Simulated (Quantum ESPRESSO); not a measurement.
Output of a Quantum ESPRESSO run (abridged):

```
     G-vector sticks info
     --------------------
     sticks:   dense  smooth     PW     G-vecs:    dense   smooth      PW
     Sum        1189    1189    337               153913   153913   22603

     bravais-lattice index     =            4
     lattice parameter (alat)  =       6.9309  a.u.
     unit-cell volume          =    1335.0495 (a.u.)^3
     number of atoms/cell      =            3
     number of atomic types    =            2
     number of electrons       =        50.00
     number of Kohn-Sham states=           30
     kinetic-energy cutoff     =      90.0000  Ry
     charge density cutoff     =     360.0000  Ry
     scf convergence threshold =      1.0E-11
     mixing beta               =       0.4000
     number of iterations used =            8  plain     mixing
     Exchange-correlation= PBE
                           (   1   4   3   4   0   0   0)

     crystal axes: (cart. coord. in units of alat)
               a(1) = (   1.000000   0.000000   0.000000 )
               a(2) = (  -0.500000   0.866025   0.000000 )
               a(3) = (   0.000000   0.000000   4.630199 )

     reciprocal axes: (cart. coord. in units 2 pi/alat)
               b(1) = (  1.000000  0.577350 -0.000000 )
               b(2) = (  0.000000  1.154701  0.000000 )
               b(3) = (  0.000000 -0.000000  0.215973 )

     ./Pt.upf
     Pseudo is Norm-conserving + core correction, Zval = 18.0
     Using radial grid of 1374 points,  8 beta functions with:

     ./Se.upf
     Pseudo is Norm-conserving + core correction, Zval = 16.0
     Using radial grid of 1214 points,  6 beta functions with:

     atomic species   valence    mass     pseudopotential
     Pt               18.00   195.08400     Pt( 1.00)
     Se               16.00    78.97100     Se( 1.00)

     12 Sym. Ops., with inversion, found

   Cartesian axes

     site n.     atom                  positions (alat units)
         1        Pt     tau(   1) = (   0.0000000   0.0000000   2.3150994  )
         2        Se     tau(   2) = (  -0.0000000   0.5773503   2.7216309  )
         3        Se     tau(   3) = (   0.5000000   0.2886751   1.9085680  )

     number of k points=     8  Methfessel-Paxton smearing, width (Ry)=  0.0037
                       cart. coord. in units 2pi/alat
        k(    1) = (   0.0000000   0.0000000   0.0000000), wk =   0.0408163
        k(    2) = (   0.0000000   0.1649572   0.0000000), wk =   0.2448980
        k(    3) = (   0.0000000   0.3299144   0.0000000), wk =   0.2448980
   [... 5 lines left out ...]

     Dense  grid:   153913 G-vectors     FFT dimensions: (  45,  45, 200)

     Initial potential from superposition of free atoms

     starting charge      49.9997, renormalised to      50.0000

     negative rho (up, down):  1.834E-05 0.000E+00

     Self-consistent Calculation

     iteration #  1     ecut=    90.00 Ry     beta= 0.40
     Davidson diagonalization with overlap
     ethr =  1.00E-02,  avg # of iterations =  6.8

     Threshold (ethr) on eigenvalues was too large:
     Diagonalizing with lowered threshold

     Davidson diagonalization with overlap
     ethr =  6.38E-04,  avg # of iterations =  1.4

     negative rho (up, down):  8.995E-06 0.000E+00

     total energy              =    -746.08435176 Ry
     estimated scf accuracy    <       0.32086934 Ry

     iteration #  2     ecut=    90.00 Ry     beta= 0.40
     Davidson diagonalization with overlap
     ethr =  6.42E-04,  avg # of iterations =  2.0

     negative rho (up, down):  6.736E-06 0.000E+00

     total energy              =    -746.14530935 Ry
     estimated scf accuracy    <       0.37109061 Ry

     iteration #  3     ecut=    90.00 Ry     beta= 0.40
     Davidson diagonalization with overlap
     ethr =  6.42E-04,  avg # of iterations =  2.0

     negative rho (up, down):  1.637E-06 0.000E+00

     total energy              =    -746.19751454 Ry
     estimated scf accuracy    <       0.00707691 Ry

   [... 8 blocks of this kind left out ...]

     iteration # 12     ecut=    90.00 Ry     beta= 0.40
     Davidson diagonalization with overlap
     ethr =  1.07E-13,  avg # of iterations =  3.8

     total energy              =    -746.19795901 Ry
     estimated scf accuracy    <          2.1E-11 Ry

     iteration # 13     ecut=    90.00 Ry     beta= 0.40
     Davidson diagonalization with overlap
     ethr =  1.00E-13,  avg # of iterations =  2.0

     End of self-consistent calculation

          k = 0.0000 0.0000 0.0000 ( 19321 PWs)   bands (ev):

   -98.3643 -52.5375 -52.4408 -52.4408 -47.3633 -47.3633 -47.3627 -47.3627
   -47.3400 -47.3400 -47.3386 -47.3386 -47.3336 -47.3333 -13.5419 -12.3538
    -4.9892  -4.2747  -4.2747  -2.5030  -2.5030  -1.5636  -0.9610   0.2738
     0.2738   2.6250   2.6250   4.2610   5.3750   5.7008

          k = 0.0000 0.1650 0.0000 ( 19302 PWs)   bands (ev):

   -98.3643 -52.5373 -52.4430 -52.4414 -47.3632 -47.3632 -47.3628 -47.3625
   -47.3399 -47.3398 -47.3389 -47.3387 -47.3335 -47.3333 -13.3408 -12.3112
    -4.7552  -4.4034  -4.1871  -2.8567  -2.6024  -1.9296  -0.6711  -0.0753
     0.2489   1.6225   2.4042   4.9412   5.6515   6.1097

   [... 6 blocks of this kind left out ...]

     the Fermi energy is     0.9355 ev

!    total energy              =    -746.19795901 Ry
     estimated scf accuracy    <          1.2E-12 Ry
     smearing contrib. (-TS)   =       0.00000000 Ry
     internal energy E=F+TS    =    -746.19795901 Ry

     The total energy is F=E-TS. E is the sum of the following terms:
     one-electron contribution =   -2553.11062319 Ry
     hartree contribution      =    1270.27057009 Ry
     xc contribution           =    -144.19958549 Ry
     ewald contribution        =     680.84167959 Ry

     convergence has been achieved in  13 iterations

     Forces acting on atoms (cartesian axes, Ry/au):

     atom    1 type  1   force =     0.00000000   -0.00000000    0.00000000
     atom    2 type  2   force =     0.00000000    0.00000000   -0.05475379
     atom    3 type  2   force =     0.00000000    0.00000000    0.05475379

     Total force =     0.077434     Total SCF correction =     0.000009

          total   stress  (Ry/bohr**3)                   (kbar)     P=      -18.62
  -0.00007430  -0.00000000   0.00000000          -10.93       -0.00        0.00
  -0.00000000  -0.00007430   0.00000000           -0.00      -10.93        0.00
   0.00000000   0.00000000  -0.00023123            0.00        0.00      -34.02

   JOB DONE.
```

Problem. Reconstruct the input of this run.

Solution. Other spellings and defaults could give the same log, and not every line can be read from it. The input that was run (DFT, PBE, plane waves, PseudoDojo standard norm-conserving (PBE) pseudopotentials):

```fortran
&CONTROL
  calculation = 'scf'
  outdir = './tmp/'
  pseudo_dir = './'
  tprnfor = .true.
  tstress = .true.
/
&SYSTEM
  ibrav = 4
  A = 3.667669273
  C = 16.982038000
  nat = 3
  ntyp = 2
  ecutwfc = 90
  occupations = 'smearing'
  smearing = 'methfessel-paxton'
  degauss = 0.0036749
/
&ELECTRONS
  conv_thr = 1.0e-11
  mixing_beta = 0.4
/
ATOMIC_SPECIES
Pt   195.0840  Pt.upf
Se    78.9710  Se.upf
ATOMIC_POSITIONS {crystal}
Pt    0.000000000    0.000000000    0.500000000
Se    0.333333333    0.666666667    0.587800000
Se    0.666666667    0.333333333    0.412200000
K_POINTS {automatic}
7 7 1  0 0 0
```

The starting cell was generated: these elements placed on a structure prototype, without a prior relaxation; it need not be a known phase or ordering of this composition. Forces in this geometry exceed 1 eV/Å.
